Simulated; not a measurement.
The parent structure is YN in the rock salt structure (space group Fm-3m, No. 225; a = 4.906 Å). Axes: x, y, z lie along the cube axes.

The values are results of PBE (plane waves to 420 eV, PAW, no SOC), not measurements.

Strains are applied to the cell and any free atomic positions relax.

One change was made to it. Results:

The pressure goes from zero to -2.53 GPa; the energy goes up by 2.0 meV/atom.

### Question
Which change produced these results?
A. isotropic strain +0.86 %
B. strain tensor (xx, yy, zz, yz, xz, xy) = (−1.58, +0.49, −0.03, +0.64, +1.53, −0.11) %
C. isotropic strain +0.55 %
D. isotropic strain −3.72 %
E. strain tensor (xx, yy, zz, yz, xz, xy) = (−1.09, −0.53, +1.04, −0.66, −1.16, +1.78) %

### Answer
C, isotropic strain +0.55 %. For comparison, the energy relative to the base in the other runs: strain tensor (xx, yy, zz, yz, xz, xy) = (−1.58, +0.49, −0.03, +0.64, +1.53, −0.11) % gives +10 meV/atom; isotropic strain −3.72 % gives +103 meV/atom; strain tensor (xx, yy, zz, yz, xz, xy) = (−1.09, −0.53, +1.04, −0.66, −1.16, +1.78) % gives +15 meV/atom; isotropic strain +0.86 % gives +4.8 meV/atom.

A case with no gap was solved on a k-mesh chosen for an insulator, which is coarse for it. Whether these cells are dynamically stable was not tested. All final runs are without spin polarisation.

The program is a first-principles code.
